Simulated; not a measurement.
Take Ru in the hcp (Mg type) structure (space group P6_3/mmc, No. 194; a = 2.722 Å, c = 4.294 Å; relaxed with 0.1 eV smearing) as the base. Axes: x lies along a and z along c of the hexagonal cell.

Method: PBE, PAW, 420 eV (no SOC).

It is then changed as follows: a pure shear with ε_xz = ε_zx = 0.0200, atoms relaxed at fixed cell.

Problem. Predict the stress tensor and what it implies for the stiffness.

Solution. Stress of the strained cell less that of the base (GPa, compression positive):
```
    0.3     0.0    -7.3
    0.0     0.2     0.0
   -7.3     0.0     0.8
```

Then −Δσ/γ with γ = 2ε = 0.0400 gives secant stiffness values (nonlinear terms included at this strain): C55 ≈ 181 GPa.

As a check, the harmonic strain energy −½ V₀ Δσ:ε is 12 meV/atom; the computed energy rise is 13 meV/atom.

No phonon test of stability was made. All final runs are without spin polarisation.
